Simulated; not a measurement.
## Worked sum: formation energy of BP (zinc blende, F-43m) from the elements

This concerns the formation energy of BP (zinc blende, F-43m) from the elements. Reaction: B (R-3m) + P (black phosphorus) → BP (zinc blende). A negative value means that the right-hand side lies lower. The value is per atom of the solid.

BP (zinc blende, F-43m), 2 atoms in the cell. Conventional cell: a = b = c = 4.507 Å, α = β = γ = 90.00°.

Setting: static, neutral cells (PAW) whose structures rest at the PBE+D3(BJ) level. The program runs with its default PAW set. Other levels take these structures. The lattices are those relaxed with PBE+D3(BJ), so at other levels the solids can be strained, which adds to the spread. A dispersion term (D3(BJ), or D4 for r2SCAN) was computed beside these levels and is taken off wherever the name lacks it.

Total energies of the cells in eV, at zero smearing width. They compare only within one column; the weights balance every element.

```tsv
cell	atoms	weight	r2SCAN	RPBE
BP (zinc blende)	2	+12	-916.68275	-916.73279
B (R-3m)	12	−1	-1878.62213	-1883.98291
P (black phosphorus)	4	−3	-3036.47913	-3035.41483
```

r2SCAN: 12 × (-916.68275) − (-1878.62213) − 3 × (-3036.47913) = -12.134 eV; dividing by 24 atoms gives -0.51 eV/atom.

RPBE: 12 × (-916.73279) − (-1883.98291) − 3 × (-3035.41483) = -10.566 eV; dividing by 24 atoms gives -0.44 eV/atom.

What follows from the r2SCAN value: A formula unit of BP has 2 atoms, so it forms with -0.5056 × 2 = -1.011 eV, or -97.5 kJ/mol at 96.485 kJ/mol per eV.
